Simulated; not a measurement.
Input and output of a self-consistent single point for Mn₃Co (P6_3/mmc, 8 atoms in the cell) (unnamed code).

Computed with LDA (PW92), PAW files made with PBE (plane waves; the unnamed code).

```xyz
8
Lattice="4.9743 0.0000 0.0000 -2.4871 4.3078 0.0000 0.0000 0.0000 3.9533" Properties=species:S:1:pos:R:3 pbc="T T T"
Mn     1.2117     0.6996     2.9650
Mn     1.2754     3.6083     0.9883
Mn     0.0000     1.3991     0.9883
Mn     2.4871     2.9087     2.9650
Mn     3.7626     0.6996     2.9650
Mn    -1.2754     3.6083     0.9883
Co     2.4871     1.4359     0.9883
Co     0.0000     2.8719     2.9650
```

Reference input (self-consistent single point, DFT, PBEsol, plane waves, PAW files made with PBE): basis.ecutwfc = 420 eV; kpoints.mp_grid.grid = 5 5 6; hamiltonian.xc = pbesol; hamiltonian.pseudopotentials = {kind: paw} (the program's default PAW files); scf.occupations.method = gaussian; scf.occupations.width = 0.05 eV. This run's input differs from it in these lines:

Unnamed-code input:
```diff
@@ -19,3 +19,3 @@
 hamiltonian:
-  xc: pbesol
+  xc: lda
   pseudopotentials: { paw: { folder: ./paw }, kind: paw }
```

The program printed (abridged):

```
SCF iter   1: F=—  HF=-33181.585520 eV  |F-HF|=—  |Δ(HF+E_count)|=         —  Δρ=4.69e-1  dr2=1.84e2  ethr=3.10e-3  ⟨swp⟩=4.3  Hψ=4470  notcnv=0
all-band conjugate gradients solve this SCF's bands
preconditioner: auto → Kerker (q_TF=auto, 2.907 Å⁻¹)
SCF iter   2: F=—  HF=-33175.161800 eV  |F-HF|=—  |Δ(HF+E_count)|=    6.42e0  Δρ=1.95e-1  dr2=3.71e1  ethr=3.10e-3  ⟨swp⟩=2.9  Hψ=3212  notcnv=0  defer=118
   [... lines left out ...]
SCF iter   8: F=—  HF=-33173.968266 eV  |F-HF|=—  |Δ(HF+E_count)|=   9.30e-5  Δρ=5.34e-4  dr2=2.23e-4  ethr=7.72e-7  ⟨swp⟩=1.4  Hψ=1444  notcnv=0  defer=113
SCF iter   9: F=—  HF=-33173.968238 eV  |F-HF|=—  |Δ(HF+E_count)|=   2.80e-5  Δρ=1.28e-4  dr2=1.24e-5  ethr=1.80e-7  ⟨swp⟩=1.2  Hψ=1415  notcnv=0  defer=113
SCF iter  10: F=—  HF=-33173.968245 eV  |F-HF|=—  |Δ(HF+E_count)|=   6.60e-6  Δρ=1.56e-5  dr2=1.41e-7  ethr=1.00e-8  ⟨swp⟩=1.5  Hψ=1520  notcnv=0  defer=113
SCF iter  11: F=-33173.968245 eV  HF=-33173.968245 eV  |F-HF|=9.87e-9  |Δ(HF+E_count)|=  9.53e-10  Δρ=6.01e-6  dr2=2.03e-8  ethr=8.06e-11  ⟨swp⟩=9.3  Hψ=5904  notcnv=0
SCF 1 converged in 11 iterations: F = -33173.968245 eV  dr2 = 2.03e-8
Free energy (F): -33173.968245 eV
Internal energy: -33173.950161 eV  (E = F + TS)
E sigma→0 (E₀):  -33173.959203 eV
Entropy (-TS):   -0.018084 eV (-2.260 meV/atom)
Fermi energy:    19.663593 eV
--- Forces (eV/Å), atoms counted from 1 ---
  atom   1  Mn    -0.16848925    -0.09727731     0.00000000
  atom   2  Mn     0.16848925     0.09727731     0.00000000
  atom   3  Mn     0.00000000    -0.19455462     0.00000000
  atom   4  Mn     0.00000000     0.19455462     0.00000000
  atom   5  Mn     0.16848925    -0.09727731     0.00000000
  atom   6  Mn    -0.16848925     0.09727731     0.00000000
  atom   7  Co     0.00000000     0.00000000     0.00000000
  atom   8  Co     0.00000000    -0.00000000     0.00000000
--- Stress (GPa, compression-positive) ---
      -19.703175      -0.000000       0.000000
        0.000000     -19.703175       0.000000
        0.000000       0.000000     -20.857024
  P = ⅓ Tr σ = -20.0878 GPa (-200.878 kbar)
  The stress holds the Pulay correction. Without it, at fixed plane waves, as pw.x and ABINIT print it: P = -20.3589 GPa
```

The run converged in 11 iterations. Against the reference run the pressure goes from -11.91 to -20.09 GPa and the largest force goes from 0.133 to 0.195 eV/Å.

The starting cell comes from a database of computed structures (which also holds hypothetical and non-ambient phases and stackings), without a prior relaxation at this level. Spin polarisation is off. With a pressure of about -20 GPa the cell is away from its equilibrium volume at this level. The unnamed code's pressure includes its estimate of the finite-basis (Pulay) stress.
